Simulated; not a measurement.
**Ta: energy against volume**

Ta (bcc, Im-3m, 18.068 Å³/atom and stress up to 0.01 GPa in the relaxed cell, cube axes along x, y and z) under an equal strain ε along all three axes. r2SCAN in a plane-wave DFT program (PAW, default set), 500 eV, 28×28×28 Γ-centred mesh, Fermi-Dirac smearing 0.10 eV.

Here V stands for volume and E for E less E0.

| volume (Å³/atom) | E less E0 (meV/atom) | pressure (GPa) |
|---|---|---|
| 17.0056 | 41.90 | 13.63 |
| 17.2672 | 23.04 | 9.92 |
| 17.5315 | 9.91 | 6.42 |
| 17.7985 | 2.30 | 3.12 |
| 18.0682 | 0.00 | 0.00 |
| 18.3405 | 2.82 | -2.94 |
| 18.6156 | 10.56 | -5.71 |
| 18.8935 | 23.04 | -8.31 |
| 19.1741 | 40.07 | -10.76 |
| 19.7436 | ? | ? |

Taking the third-order Birch-Murnaghan form, a cubic in V^(-2/3) for E over the 9 complete rows: With u = V^(-2/3) - 0.145, the rows have u = 0.006219, 0.004687, 0.003179, 0.001694, 0.000230, -0.001211, -0.002631, -0.004031, -0.005409. Least squares gives E = 0.113 - 760.3·u + 1214720·u² - 1928189·u³. Residuals (row less fit): -0.001, 0.004, 0.000, -0.001, -0.002, 0.001, 0.003, -0.002, 0.000; standard error 0.003 (degrees of freedom: 5). Its minimum lies at u = 0.000313, so V0 = (0.145313)^(-3/2) = 18.05. There d²E/du² = 2426000 and d³E/du³ = -1.157e7, so B0 = (4/9) × 18.05^(-7/3) × 2426000 × 0.160218 = 202 GPa (the last factor turns the table's units into GPa), and B0' = 4 + (2/3) × 0.145313 × (-1.157e7)/2426000 = 3.5. B0' rests on the cubic coefficient alone and has a standard error well below 0.1 from these residuals.

Question: What does the fit predict for E at V = 19.7436, and how far is the calculated value from it?

Answer: u = -0.008107, so E = 0.113 - 760.3 × (-0.008107) + 1214720 × (-0.008107)² - 1928189 × (-0.008107)³ = 87.140 meV/atom. The calculation gives 87.06 meV/atom, 0.080 meV/atom below the prediction (0.1 % of the range of E in the table). The row lies outside the fitted rows, so this is an extrapolation. The scatter of the fitted rows lies at the last printed digit.

In a metal these values are sensitive to mesh and smearing; energies are taken to zero smearing, stresses follow the free energy. Other structures, which can take over under pressure, weren't tried. The same form fitted to the pressure column gives B0' = 3.6; series where the two differ by over 0.4 aren't shown. Rows are the converged runs of the series near zero and its far end, less any whose ions stayed unrelaxed beside relaxed ones; series whose fitted rows scatter by over a few per cent of the range, as at a crossing or softening among them, aren't shown in this form.
